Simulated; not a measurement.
Base system: InP in the wurtzite structure (space group P6_3mc, No. 186; a = 4.2070 Å, c = 6.9033 Å; a model cell, its experimental status unchecked).

All numbers come from PBE (PAW; 420 eV plane waves; no SOC), earlier PAW set.

Its conduction minimum is a single valley at Γ with mass 0.044 mₑ.

Perturbation: electron doping at 1.0×10^21 cm⁻³ (0.106 per cell), with a uniform compensating background at fixed cell and a 300 K Fermi–Dirac width.

Task: Where would a parabolic band put the Fermi level, and where does the calculation put it?

Result: k_F = (3π²n)^(1/3) = 0.309 Å⁻¹, so ħ²k_F²/2m = 8.4 eV above the band edge at zero temperature. The calculation gives 1.15 eV (to 0.05 eV): the band is strongly non-parabolic or higher valleys fill at this density.

Charged cell with a jellium background: band edges are those of the host's band count, energies are not comparable with the neutral cell, and many-body gap narrowing is missing. The levels and masses belong to the bands next to the band gap. Effective masses come from finite differences of ±0.01 Å⁻¹. Stability against distortions was not tested. This is not the structure that InP has at room temperature and ambient pressure.
